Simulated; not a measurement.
Consider Ca in the fcc (Cu type) structure (space group Fm-3m, No. 225; relaxed with 0.1 eV smearing).

```yaml
crystal:
  lattice:
    - [0.00000, 2.78423, 2.78423]
    - [2.78423, 0.00000, 2.78423]
    - [2.78423, 2.78423, 0.00000]
  atoms:
    - { symbol: Ca, position: [0.00000, 0.00000, 0.00000] }
```

Cartesian axes are those of the cell as printed.

Method: r2SCAN (plane waves to 500 eV, PAW, no SOC).

It is then changed as follows: the cell is compressed by 1.75 % along z with no lateral relaxation, atoms relaxed at fixed cell.

Task: Predict the stress tensor and what it implies for the stiffness.

Result: Stress of the strained cell less that of the base (GPa, compression positive):
```
    0.3     0.0     0.0
    0.0     0.3     0.0
    0.0     0.0     0.4
```

Then −Δσ_ii/ε with ε = -0.0175 gives secant stiffness values (nonlinear terms included at this strain): C33 ≈ 23 GPa, C13 ≈ 16 GPa and C23 ≈ 16 GPa.

No phonon test of stability was made.

The program is an electronic-structure code.
